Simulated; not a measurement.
**Effect of 7 layers on LiH**

Consider LiH in the rock salt structure (space group Fm-3m, No. 225; a = 4.0071 Å). Axes: x, y, z lie along the cube axes.

Perturbation: a free-standing slab of 7 layers (14 atoms, 2 a layer) is cut normal to the z axis, with 15 Å of vacuum and the in-plane cell held at bulk.

Level of theory: PBE/PAW, no spin-orbit coupling. k-mesh 12×12×1 (Γ-centred); smearing 0.05 eV (Fermi–Dirac), for the changed cell.

The layer's space group (with vacuum) amounts to P4/mmm (No. 123) and the shortest interatomic distance shrinks by 0.0514 Å, from 2.004 Å to 1.952 Å. The band gap drops by 0.59 eV to 2.39 eV and the gap character amounts to indirect, M → Γ. The smallest direct gap shrinks by 0.307 eV (2.98 eV → 2.68 eV) and the excess energy per area of both faces (slab less bulk energy over the cell's area: twice a surface energy) is 0.64 J/m². The thickness between the outermost nuclei amounts to 12.02 Å and the change of the spacing d23 from its bulk value of 2.004 Å is -0.2 %.

Final structure:

```xyz
14
Lattice="2.8335 0.0000 0.0000 0.0000 2.8335 0.0000 0.0000 0.0000 27.0213" Properties=species:S:1:pos:R:3 pbc="T T T"
H      0.7084    -0.7084     7.5032
Li     2.1251     0.7084     7.5593
H      2.1251    -2.1251     9.5115
Li     3.5418    -0.7084     9.5049
H      3.5418    -3.5418    11.5075
Li     4.9586    -2.1251    11.5081
H      4.9586    -4.9586    13.5107
Li     6.3753    -3.5418    13.5107
H      6.3753    -6.3753    15.5138
Li     7.7920    -4.9586    15.5133
H      7.7920    -7.7920    17.5099
Li     9.2087    -6.3753    17.5164
H      9.2087    -9.2087    19.5182
Li    10.6255    -7.7920    19.4621
```

Slab and bulk use different k-meshes, which limits the precision of the excess energy. Stability against distortions was not tested. Labels are those of the standard path for the cell's own space group.
